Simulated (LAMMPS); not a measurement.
LAMMPS 22 Jul 2025, classical MD, Tersoff (Si.tersoff): Si, 216000 atoms.

```text
units metal
atom_style atomic
read_data unit.data
replicate 30 30 30
pair_style tersoff
pair_coeff * * Si.tersoff Si
velocity all create 1600 4928 dist gaussian loop geom
fix 1 all nve
fix 2 all langevin 800 800 0.04 9876 zero yes
timestep 0.001
thermo 100
run 300
reset_timestep 0
write_restart start.rst
```

```text
read_restart start.rst
pair_style tersoff
pair_coeff * * Si.tersoff Si
neighbor 2.0 bin
neigh_modify every 1 delay 0 check yes
fix 1 all nve
timestep 0.001
thermo_style custom step temp pe etotal press
thermo_modify format float %.10g
thermo 10
group probe id 1:48
dump probe probe custom 1000000 forces.txt id fx fy fz
dump_modify probe sort id format float %.8g
run 400
```

box: 162.9 × 162.9 × 162.9 Å.

start: generated diamond lattice, warmed in an untimed run.

Compared values: energy and forces of the first step, drift over the run.

Machine: one whole node, Arm Neoverse V2, 96 cores on 1 socket, no SMT, 1 L3 cache group; 94 cores' worth of CPU time may be used.

Times are wall-clock medians of two to five runs, from launch to exit, with nothing else on the machine. Unless noted, each process is bound to its own block of adjacent cores. The build: PyPI wheel: MPICH, OPENMP and OPT packages; another build can shift the numbers. Scratch files lie in a memory file system. A preparatory run goes ahead and isn't timed.

Started as
```bash
# ahead of the timed run: OMP_NUM_THREADS=1 mpirun -np 48 lmp -in in.warm -log none -nocite
OMP_NUM_THREADS=1 mpirun -np 48 lmp -in in.lmp -log log.lammps -nocite
```
(48 ranks, steps = 400, timestep = 1 fs) it takes 2.8 s and 6 neighbour list builds.

Task: How long does it take after this change: steps = 133, timestep = 3 fs?

Result: About 1.1 s (3 runs within 1 %): 2.5× as fast. The largest move is in pair forces (Pair): 2.4 s to 0.80 s. The steps go from 400 to 133. The change alters what is computed, so the results aren't set side by side.
